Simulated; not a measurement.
HgF (I4/mmm, No. 139; cell taken from a computed entry) was calculated with PBEsol (PAW).

Settings: plane-wave cutoff 500 eV, 16×16×16 k mesh, gaussian smearing 0.02 eV, scalar-relativistic PAW data made under PBE.

Cell (relaxed at this level):

```xyz
4
Lattice="-1.8395 1.8395 5.4399 1.8395 -1.8395 5.4399 1.8395 1.8395 -5.4399" Properties=species:S:1:pos:R:3 pbc="T T T"
Hg     0.0000     0.0000     9.6164
Hg     0.0000     0.0000     1.2634
F      0.0000     0.0000     7.4851
F      0.0000     0.0000     3.3947
```

Task: Estimate the band gap that the calculation returns.

Result: 
- band gap = 1.69 eV (on the SCF k mesh)

Note: the relaxation could not lower the start's symmetry, so the cell can be a saddle point above a distorted one.

Spin–orbit coupling is not included.

Computed values are for the static lattice.
